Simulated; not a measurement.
Starting geometry of a relaxation of a model of amorphous Ti₂₀O₄₁Ba, as a machine-learned potential (CHGNet) left it. It is a model cell: composition and starting density were chosen by hand, and all elements were melted together.

```xyz
62
Lattice="9.1936 0.0000 0.0000 0.0000 9.1936 0.0000 0.0000 0.0000 9.1936" Properties=species:S:1:pos:R:3 pbc="T T T"
Ti     3.2292     0.4546     7.9981
Ti     3.9651     1.4352     1.7156
Ti     7.3579     3.1064     0.8206
Ti     1.2298     3.6375     5.7063
Ti     4.6529     4.4955     1.2987
Ti     4.3762     8.9395     5.0190
Ti     0.8796     0.6421     6.1409
Ti     1.8826     8.5254     3.2661
Ti     5.0157     6.9582     7.6493
Ti     7.4607     4.5066     3.7478
Ti     8.1649     7.5723     2.2462
Ti     6.6459     1.1191     6.8373
Ti     7.4116     7.4680     5.4962
Ti     1.7367     3.3338     8.7734
Ti     4.2946     5.3113     4.9427
Ti     6.5056     0.0825     0.4696
Ti     1.8474     5.7401     2.3004
Ti     4.4045     7.4746     1.7301
Ti     6.2912     4.3338     7.4883
Ti     0.7624     2.4402     2.7700
O      6.3676     9.0840     5.2156
O      1.8325     6.7383     3.8499
O      2.3987     9.0783     5.0515
O      5.9583     1.5325     1.6102
O      7.7479     4.3402     8.6822
O      9.0265     7.9928     5.9802
O      8.0980     2.9256     2.7045
O      2.0932     1.1256     2.3169
O      0.3795     2.7856     0.6497
O      4.3792     9.0860     0.4397
O      1.1894     4.4979     7.3863
O      4.0836     3.1195     2.3652
O      3.1152     1.9714     0.0009
O      7.1304     1.6013     8.6905
O      0.0302     8.7619     3.1404
O      3.4180     7.7201     7.5910
O      5.3589     3.6573     8.9835
O      2.6151     4.7082     0.6091
O      6.2415     7.9194     2.0105
O      4.1085     9.0490     3.1313
O      2.4676     7.5791     1.5678
O      0.8880     2.0119     4.5912
O      4.9042     6.3655     0.2413
O      8.7359     4.2836     5.0256
O      0.0995     6.1675     1.7215
O      6.2008     8.5464     7.8544
O      4.3822     0.8957     6.5787
O      4.0827     5.8619     2.7536
O      8.3660     1.2320     6.4133
O      4.6173     5.2122     6.8870
O      1.4620     4.0543     2.9599
O      6.4694     4.5173     1.8895
O      4.6225     7.1748     5.2824
O      8.1958     8.4656     0.6183
O      6.9005     6.2290     6.7964
O      7.5565     6.4825     3.8858
O      1.4439     0.0190     7.8256
O      1.8039     2.2121     6.9322
O      2.8346     4.2877     5.1088
O      6.2783     2.8756     6.4646
O      5.8080     4.4232     4.5061
Ba     0.5685     6.7987     8.2918
```

Level of theory: PBE, scalar-relativistic without spin-orbit coupling (plane waves to 420 eV, PAW). Sampling: the zone centre alone; Fermi-Dirac width 0.02 eV; no spin polarisation. The cell may change its shape at fixed volume.

Cut-offs for bonds: Ti-Ti 3.12 Å, Ti-O 2.38 Å, Ti-Ba 3.93 Å, O-O 1.58 Å, O-Ba 3.37 Å, Ba-Ba 4.73 Å. Two cations that share two anions don't count as bonded, nor two that share one unless they lie closer than Ti-Ti 3.04 Å, Ti-Ba 3.82 Å, Ba-Ba 4.60 Å.

What does the relaxation do?

The energy falls by 12 meV/atom in 28 steps, and the largest force component goes from 0.56 to 0.024 eV/Å. The calculation finished and met its thresholds. Stress components of up to 0.2 GPa stay. Mean coordination at one set of cut-offs (metal atoms count anions alone where O, N, F or Cl are present): Ti 5.45 to 5.50, O 2.90 to 2.88, Ba 10.00 to 8.00.

How do the atoms move (Å, apart from the cell's own change and a common shift)?


| atom | dx | dy | dz |
|---|---|---|---|
| O36 | 0.29 | 0.25 | -0.52 |
| O53 | 0.34 | -0.09 | -0.15 |
| Ti6 | -0.08 | -0.11 | 0.25 |
| Ba62 | -0.20 | -0.14 | -0.05 |
| O57 | 0.11 | -0.20 | -0.10 |
| Ti3 | -0.21 | 0.09 | 0.07 |
| O31 | -0.14 | -0.19 | -0.03 |
| Ti17 | -0.01 | 0.12 | 0.19 |
| O38 | 0.07 | -0.11 | -0.15 |
| O29 | 0.14 | -0.15 | 0.00 |
| Ti13 | -0.20 | 0.02 | -0.02 |
| Ti5 | -0.20 | -0.01 | -0.04 |
| O49 | 0.06 | 0.04 | 0.17 |
| O26 | -0.15 | 0.09 | -0.06 |
| O55 | 0.04 | 0.08 | 0.16 |
| O58 | 0.14 | -0.12 | 0.01 |
| O47 | 0.09 | 0.15 | -0.04 |
| Ti1 | -0.02 | 0.14 | -0.09 |
| O60 | 0.14 | 0.07 | 0.05 |
| Ti14 | 0.04 | -0.14 | -0.07 |
| O22 | 0.05 | -0.03 | 0.14 |
| Ti7 | -0.11 | -0.06 | -0.06 |
| Ti8 | 0.05 | 0.11 | -0.07 |
| Ti2 | 0.09 | -0.06 | 0.08 |
| Ti20 | 0.00 | 0.04 | -0.12 |
| O27 | 0.00 | 0.10 | -0.07 |
| O52 | -0.06 | 0.09 | 0.05 |
| O43 | -0.08 | 0.09 | -0.03 |
| O34 | -0.08 | 0.04 | 0.08 |
| O40 | -0.02 | -0.11 | 0.05 |
| O33 | 0.08 | -0.06 | 0.04 |
| O21 | -0.03 | 0.07 | 0.08 |
| O48 | -0.07 | -0.05 | -0.07 |
| O45 | -0.07 | -0.01 | 0.07 |
| Ti10 | -0.04 | 0.08 | -0.04 |
| O41 | -0.08 | -0.04 | 0.03 |
| Ti4 | 0.00 | -0.07 | -0.06 |
| O44 | 0.05 | 0.02 | -0.07 |
| Ti12 | -0.01 | 0.08 | 0.04 |
| O24 | -0.02 | -0.04 | 0.07 |
| O42 | -0.07 | -0.03 | 0.00 |
| O35 | 0.04 | -0.06 | 0.03 |
| O25 | 0.02 | -0.01 | 0.08 |
| O51 | 0.04 | -0.02 | -0.06 |
| O39 | -0.02 | 0.04 | 0.06 |
| O30 | -0.04 | -0.06 | -0.01 |
| Ti9 | 0.06 | 0.00 | -0.02 |
| O46 | 0.04 | 0.04 | 0.04 |
| Ti15 | 0.04 | -0.01 | -0.05 |
| Ti18 | 0.00 | 0.06 | 0.01 |
| Ti11 | 0.01 | -0.05 | 0.02 |
| O59 | 0.00 | 0.02 | 0.05 |
| Ti19 | 0.02 | 0.05 | 0.01 |
| O28 | -0.01 | 0.00 | 0.05 |
| O56 | -0.03 | 0.02 | 0.03 |
| O54 | -0.03 | -0.04 | 0.01 |
| O32 | 0.01 | -0.04 | -0.02 |
| O50 | 0.02 | 0.04 | 0.02 |
| O61 | 0.00 | 0.01 | 0.04 |
| O23 | -0.02 | 0.03 | -0.03 |
| O37 | 0.00 | 0.03 | 0.02 |
| Ti16 | 0.01 | -0.01 | 0.00 |
